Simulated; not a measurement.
```
CELL_PARAMETERS angstrom
      1.58882    -8.26672    -5.04531
     -1.59357     8.26935    -5.05103
      7.94945     2.75299     5.05116
ATOMIC_POSITIONS crystal
  Al 0.58925 0.24714 0.33485
  Zr 0.34022 0.38195 0.20867
  Al 0.83280 0.87281 0.21018
  Al 0.33217 0.87434 0.70740
  Al 0.58909 0.50450 0.58362
  Al 0.08234 0.99487 0.58207
  Al 0.33195 0.62997 0.46305
  Al 0.83056 0.12568 0.45454
  Al 0.08685 0.75149 0.33613
  Al 0.58369 0.00052 0.08359
  Al 0.33473 0.11482 0.95530
  Al 0.58570 0.75959 0.83289
  Mg 0.07251 0.24532 0.82563
  Al 0.83031 0.37724 0.70534
  Al 0.08057 0.50358 0.08301
  Al 0.84414 0.62981 0.96447
  Al 0.16633 0.99539 0.16705
  Al 0.90967 0.11700 0.03905
  Al 0.41975 0.63709 0.04435
  Al 0.91717 0.62677 0.54282
  Al 0.15730 0.24480 0.41280
  Al 0.67389 0.76119 0.42094
  Al 0.91821 0.37482 0.29078
  Al 0.41719 0.87434 0.28965
  Al 0.68045 0.50348 0.17510
  Al 0.16690 0.74953 0.91578
  Al 0.91593 0.87380 0.79543
  Al 0.15909 0.50312 0.66182
  Mg 0.66624 0.00298 0.66469
  Al 0.41674 0.12301 0.53756
  Al 0.67189 0.24789 0.91766
  Zr 0.42964 0.38392 0.79295
  N  0.39321 0.05821 0.33113
  N  0.13352 0.17424 0.20799
  N  0.63872 0.67564 0.20826
  N  0.13884 0.68741 0.70834
  N  0.38700 0.30497 0.56286
  N  0.89180 0.80842 0.58546
  N  0.14116 0.43153 0.45570
  N  0.63992 0.93180 0.44169
  N  0.89985 0.56166 0.33942
  N  0.39136 0.81383 0.08226
  N  0.14243 0.93103 0.96021
  N  0.38736 0.56991 0.83538
  N  0.88956 0.04459 0.84440
  N  0.63856 0.20074 0.71092
  N  0.89579 0.30767 0.08418
  N  0.66600 0.44113 0.97643
  N  0.48742 0.30247 0.16223
  N  0.22976 0.45350 0.04510
  N  0.72257 0.92995 0.04656
  N  0.22609 0.93412 0.54022
  N  0.48731 0.57679 0.43260
  N  0.97449 0.05586 0.41837
  N  0.22495 0.68496 0.29203
  N  0.72734 0.18455 0.28752
  N  0.97693 0.80914 0.17020
  N  0.47923 0.05662 0.91558
  N  0.23342 0.17388 0.79023
  N  0.46058 0.79874 0.66646
  N  0.96351 0.31319 0.65108
  N  0.72285 0.43595 0.53653
  N  0.97727 0.56146 0.91617
  N  0.71793 0.67330 0.79531
```

These are PBE (plane waves to 420 eV, PAW) values and carry that method's errors. Scalar-relativistic, without spin–orbit coupling; PBE gaps are too small against experiment. Its k-point mesh 3×3×3, Fermi–Dirac width 0.01 eV.

### Question
Give the composition and order of this alloy cell, and its volume, bond lengths and gap.

### Answer
A 64-atom cell of (Al,Mg,Zr)N started in the wurtzite structure, site fractions Al 0.875, Mg 0.062, Zr 0.062, short-range order -0.01 in the first shell of the mixed sites (0 is random, a negative value favours unlike neighbours), space group P1 at the end. Each Zr is bonded to four N; the N–Zr distances below also count a fifth N on the far side of each Zr, up to 2.992 Å away, which is not a bond and raises the average well above the real bond length.
```
Quantity                                                                               Result
----------------------------------------------  ---------------------------------------------
volume per atom                                                                      11.06 Å³
Al–N bonds                                      1.913 Å on average, from 1.829 to 2.011 (112)
N–Zr distances                                   2.240 Å on average, from 2.009 to 2.992 (10)
Mg–N bonds                                        2.070 Å on average, from 2.036 to 2.116 (8)
PBE gap over the mesh and listed points off it                                        3.49 eV
```
